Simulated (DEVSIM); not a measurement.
Structure: TiN/Al2O3/n-Ge capacitor, at 300 K.

```
layer (left to right)  material  thickness (nm)  Nd (cm⁻³)
---------------------  --------  --------------  ---------
1                         Al2O3            20.0          -
2                            Ge             520     1.3e18
```

Metal gate on the left, work function 4.7 eV. Fixed charge at the semiconductor interface -8.7e10 cm⁻² (in units of +e); no interface traps.

This is a model device: material constants are rounded textbook-type values typed into the input, and sizes, dopings and lifetimes were drawn at random. Values at 300 K.

```tsv
parameter	Al2O3	Ge
gap (eV)	6.8	0.664
affinity (eV)	1.35	4
permittivity	9	16
Nc (cm⁻³)	-	1.04e19
Nv (cm⁻³)	-	6e18
```

Model (solved in DEVSIM): 1D Poisson equation in equilibrium, Boltzmann statistics, complete ionisation; no quantum confinement or tunnelling. Metal contacts follow the ideal Schottky-Mott rule: no Fermi-level pinning, no interface dipoles.

The substrate doping was swept, all else fixed.

```
substrate doping (cm^-3)  minimum of the low-frequency capacitance (μF/cm²)  flat-band voltage (V)
------------------------  -------------------------------------------------  ---------------------
6.5e16                                                                0.116                   0.60
1.3e17                                                                0.147                   0.62
2.6e17                                                                0.172                   0.64
6.5e17                                                                0.209                   0.66
1.3e18                                                                0.240                   0.68
2.6e18                                                                0.268                   0.70
```

From the first row to the last the minimum of the low-frequency capacitance goes from 0.116 to 0.268. From the first row to the last the flat-band voltage goes from 0.60 to 0.70.
